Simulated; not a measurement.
A computed series for GaP: thickness series

Base system: GaP in the zinc blende structure (space group F-43m, No. 216; a = 5.506 Å). Axes: x, y, z lie along the cube axes.

Free-standing slabs (2 atom(s) a layer) normal to [110] with 15 Å of vacuum; in-plane cell held at bulk, atoms relaxed. The single layer consists of separate zigzag Ga–P chains; it started flat and symmetry kept it flat, so buckling out of the plane was not tried.

The values are results of PBE, PAW, 420 eV (no spin-orbit coupling), not measurements.

Computed cases, in order: 1 layer; 2 layers; 3 layers; 4 layers; 5 layers; 6 layers; 7 layers.

Problem. Between which two neighbouring cases does the band gap open or close?

Solution. Between 1 layer (zero) and 2 layers (1.90 eV). The whole series: 1 layer: zero; 2 layers: 1.90 eV; 3 layers: 0.51 eV; 4 layers: 1.30 eV; 5 layers: 1.05 eV; 6 layers: 1.19 eV; 7 layers: 1.04 eV.

Whether these cells are dynamically stable was not tested. All final runs are without spin polarisation. A zero or small gap of GaP can be the functional's error rather than a property of the material.
